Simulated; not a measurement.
Pb_S+S_Pb (rock-salt PbS host)

Level of theory: PBE, PAW (plane waves to 420 eV). The supercell holds 64 host sites (2×2×2 repeats of a cell of 8 atoms), with a 2×2×2 shifted k-point sampling for the final energies. Sites at the start: the S site; Pb 3.00 Å away. Charged cells carry a point-charge image correction with potential alignment at far atoms. Dielectric constants: PBE linear response of the host. Host gap at this level: 0.49 eV. Finite-size and sampling errors can reach tenths of an eV here.  Spin–orbit coupling is left out, which matters for these heavy elements. Each state is the lowest found from its start.

Formation energies E_f are given with the Fermi level at the valence-band maximum. No atoms are exchanged, so E_f doesn't depend on chemical potentials.

In at least one state atoms left their starting sites on relaxation (a large move, or an atom on the emptied site), so the name describes the start.

The name describes the start; the neighbours show where the atoms ended.

Charges with a result: +1, 0, −1. Others weren't obtained, and one of them could lie lower, also by skipping a charge.

| charge | moment (μB) | point group | largest move off a lattice site (Å) | neighbours of the last Pb atom of the defect at the end (Å) | image correction with alignment (eV) | E_f, Pb-rich (eV) | E_f, S-rich (eV) |
|---|---|---|---|---|---|---|---|
| +1† | quenched | – | 2.78 | S 2.73, S 2.83, S 2.83, S 2.89 | -0.04 | – | – |
| 0 | not spin-polarised | Cs | 2.77 | S 2.75, S 2.85, S 2.86, S 2.91 | 0.00 | 3.04 | 3.04 |
| −1† | 1.0 | – | 2.67 | S 2.74, S 2.81, S 2.81, Pb 2.98, Pb 3.24, Pb 3.24, Pb 3.30 | 0.05 | – | – |

† Not settled in this cell, so no level is given: charge +1: a level filled in part, carriers not clearly localised, level within 0.1 eV of a band edge or past it; charge −1: level within 0.1 eV of a band edge or past it.

Point groups are those of the whole cell at tolerances of 0.03 and 0.1 Å ("near" where only the looser one holds); none is given for unsettled states.

Starting moments that weren't kept: charge +1 began with 1 μB and ended with 0.0.

Flagged in the runs: a strain field that reaches the edge of the cell.

All states together cost roughly 8 core-hours.
